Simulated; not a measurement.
# LaF₃ (P6₃/mmc, No. 194; start mp-8354; another space group than a measured phase of this formula): properties by level of theory

```json
[
 {"level (code)": "LDA", "lattice parameter a (Å)": "4.076", "c axis length (Å)": "7.208", "formation enthalpy (eV/atom)": "?"},
 {"level (code)": "PBE", "lattice parameter a (Å)": "?", "c axis length (Å)": "7.385", "formation enthalpy (eV/atom)": "?"},
 {"level (code)": "PBE-D3(BJ)", "lattice parameter a (Å)": "4.174", "c axis length (Å)": "7.347", "formation enthalpy (eV/atom)": "-4.167"},
 {"level (code)": "PBE-D4", "lattice parameter a (Å)": "4.176", "c axis length (Å)": "7.348", "formation enthalpy (eV/atom)": "-4.192"}
]
```

Task: Complete the blanks.

Result: 
- LDA, formation enthalpy (eV/atom): -4.411
- PBE, lattice parameter a (Å): 4.198
- PBE, formation enthalpy (eV/atom): -4.117

Caveats: the relaxation could not lower the start's symmetry, so the cell can be a saddle point above a distorted one (LDA, PBE, PBE-D3(BJ), PBE-D4). The program's density-functional and Hartree–Fock values are scalar-relativistic unless marked +SOC, with PAW data made under PBE.

The formation enthalpies are taken against dhcp La and F₂ gas. A second code gives them lower by about 0.08 eV per F atom, so their absolute values are less certain than their digits suggest.

The computed numbers hold no vibrational or temperature effects.

A start named mp-… is a Materials Project structure, which can be a computed phase never made.
